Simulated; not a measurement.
Pb: response to strain

Base system: Pb in the fcc (Cu type) structure (space group Fm-3m, No. 225; relaxed with 0.1 eV smearing).

```xyz
1
Lattice="0.0000 2.4671 2.4671 2.4671 0.0000 2.4671 2.4671 2.4671 0.0000" Properties=species:S:1:pos:R:3 pbc="T T T"
Pb     0.0000     0.0000     0.0000
```

Cartesian axes are those of the cell as printed.

Strains are applied to the cell and any free atomic positions relax; under biaxial strain the out-of-plane vector relaxes too.

All numbers come from PBEsol, PAW, 420 eV (no SOC).

```json
[
 {"biaxial strain, plane normal [111], relaxed out of plane (%)": "-2.5", "out-of-plane strain (%)": "2.34"},
 {"biaxial strain, plane normal [111], relaxed out of plane (%)": "-2.08", "out-of-plane strain (%)": "1.92"},
 {"biaxial strain, plane normal [111], relaxed out of plane (%)": "-1.67", "out-of-plane strain (%)": "?"},
 {"biaxial strain, plane normal [111], relaxed out of plane (%)": "-1.25", "out-of-plane strain (%)": "1.14"},
 {"biaxial strain, plane normal [111], relaxed out of plane (%)": "-0.83", "out-of-plane strain (%)": "0.75"},
 {"biaxial strain, plane normal [111], relaxed out of plane (%)": "-0.42", "out-of-plane strain (%)": "0.37"},
 {"biaxial strain, plane normal [111], relaxed out of plane (%)": "0", "out-of-plane strain (%)": "0.00"}
]
```

**Question.** Fit ε⊥ = −νε + γε² (strains in %) to the rows shown and predict the withheld row.

**Answer.** Least squares on the printed values gives ν = 0.88 (the biaxial Poisson response) and γ = 0.021 (largest residual 0.01 %); this predicts 1.53 %, and the run gives 1.53 %, in agreement.

Whether these cells are dynamically stable was not tested.
